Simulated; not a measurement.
Structure of spinel ZnGa2O4 (periodic cell): The frame is taken from a snapshot of dynamics held at 500 K (mean kinetic temperature of the stretch 435 K), run with the CHGNet potential and a short-range wall. The name is that of the starting crystal, which the dynamics can distort; the cell is held at a set size, which can lie a per cent or two off the relaxed lattice, and any defect was built in by hand and is neutral. The stretch lasted under a few ps.

```yaml
crystal:
  lattice:
    - [8.52682, 0.00000, 0.00000]
    - [0.00000, 8.52682, 0.00000]
    - [0.00000, 0.00000, 8.52682]
  atoms:
    - { symbol: Zn, position: [0.99786, 0.99788, 0.49151] }
    - { symbol: Zn, position: [0.24187, 0.73677, 0.24168] }
    - { symbol: Ga, position: [0.37857, 0.13089, 0.37051] }
    - { symbol: Ga, position: [0.61916, 0.84659, 0.37905] }
    - { symbol: Ga, position: [0.87425, 0.87735, 0.12626] }
    - { symbol: Ga, position: [0.13013, 0.12468, 0.11416] }
    - { symbol: O, position: [0.10943, 0.88904, 0.10569] }
    - { symbol: O, position: [0.35281, 0.12969, 0.13473] }
    - { symbol: O, position: [0.60714, 0.11761, 0.37112] }
    - { symbol: O, position: [0.13236, 0.36591, 0.13980] }
    - { symbol: O, position: [0.39370, 0.89477, 0.38023] }
    - { symbol: O, position: [0.35827, 0.36585, 0.35220] }
    - { symbol: O, position: [0.86287, 0.10445, 0.10729] }
    - { symbol: O, position: [0.13451, 0.13059, 0.36780] }
    - { symbol: Zn, position: [0.99516, 0.49479, 0.98743] }
    - { symbol: Zn, position: [0.24035, 0.25827, 0.76089] }
    - { symbol: Ga, position: [0.38874, 0.63931, 0.88501] }
    - { symbol: Ga, position: [0.63049, 0.36875, 0.88184] }
    - { symbol: Ga, position: [0.86586, 0.38623, 0.62167] }
    - { symbol: Ga, position: [0.13441, 0.64108, 0.63130] }
    - { symbol: O, position: [0.12044, 0.39789, 0.62685] }
    - { symbol: O, position: [0.36712, 0.64813, 0.63007] }
    - { symbol: O, position: [0.62163, 0.60516, 0.88495] }
    - { symbol: O, position: [0.13714, 0.86787, 0.63086] }
    - { symbol: O, position: [0.37256, 0.39063, 0.89658] }
    - { symbol: O, position: [0.35544, 0.89116, 0.86138] }
    - { symbol: O, position: [0.88404, 0.62491, 0.62124] }
    - { symbol: O, position: [0.14792, 0.63871, 0.87712] }
    - { symbol: Zn, position: [0.49301, 0.99857, 0.02039] }
    - { symbol: Zn, position: [0.75744, 0.76272, 0.74653] }
    - { symbol: Ga, position: [0.84995, 0.10995, 0.86523] }
    - { symbol: Ga, position: [0.12526, 0.87780, 0.87523] }
    - { symbol: Ga, position: [0.38854, 0.88769, 0.63047] }
    - { symbol: Ga, position: [0.62520, 0.13499, 0.61208] }
    - { symbol: O, position: [0.61803, 0.87940, 0.61602] }
    - { symbol: O, position: [0.85366, 0.12504, 0.62505] }
    - { symbol: O, position: [0.10596, 0.11725, 0.89244] }
    - { symbol: O, position: [0.63356, 0.37199, 0.64820] }
    - { symbol: O, position: [0.89420, 0.88038, 0.89020] }
    - { symbol: O, position: [0.86680, 0.34947, 0.85249] }
    - { symbol: O, position: [0.39135, 0.11818, 0.61413] }
    - { symbol: O, position: [0.62507, 0.13876, 0.86482] }
    - { symbol: Zn, position: [0.49461, 0.49522, 0.49370] }
    - { symbol: Zn, position: [0.75650, 0.26346, 0.24954] }
    - { symbol: Ga, position: [0.89164, 0.61978, 0.37163] }
    - { symbol: Ga, position: [0.13380, 0.36259, 0.38902] }
    - { symbol: Ga, position: [0.35540, 0.36943, 0.12179] }
    - { symbol: Ga, position: [0.63804, 0.61698, 0.12378] }
    - { symbol: O, position: [0.61119, 0.38011, 0.10921] }
    - { symbol: O, position: [0.87208, 0.63952, 0.13658] }
    - { symbol: O, position: [0.12022, 0.61436, 0.39130] }
    - { symbol: O, position: [0.63535, 0.85792, 0.14370] }
    - { symbol: O, position: [0.89588, 0.38881, 0.39314] }
    - { symbol: O, position: [0.85269, 0.84544, 0.36747] }
    - { symbol: O, position: [0.39166, 0.61291, 0.11934] }
    - { symbol: O, position: [0.64687, 0.61913, 0.38077] }
```

Level of theory: PBE, scalar-relativistic without spin-orbit coupling (plane waves to 420 eV, PAW). Sampling: a 2×2×2 Γ-centred mesh; Fermi-Dirac width 0.02 eV; no spin polarisation.

Problem. What static pressure (without the ions' kinetic part) does the frame have on this sampling and cutoff?

Solution. -3.16 GPa

Problem. Which atoms bear the largest forces, and how large is the r.m.s. force component?

Solution. Ga47 (1.97 eV/Å along [0.70, 0.56, -0.45]), O27 (1.90 eV/Å along [0.65, -0.67, -0.34]), O26 (1.70 eV/Å along [0.45, -0.88, 0.14]), Ga6 (1.68 eV/Å along [-0.93, -0.09, 0.37]), Ga31 (1.67 eV/Å along [0.89, 0.20, 0.42]), O56 (1.50 eV/Å along [-0.04, 0.09, -1.00]), O54 (1.46 eV/Å along [0.61, 0.76, -0.20]), Ga3 (1.38 eV/Å along [0.18, -0.95, 0.26]). The r.m.s. component is 0.62 eV/Å.
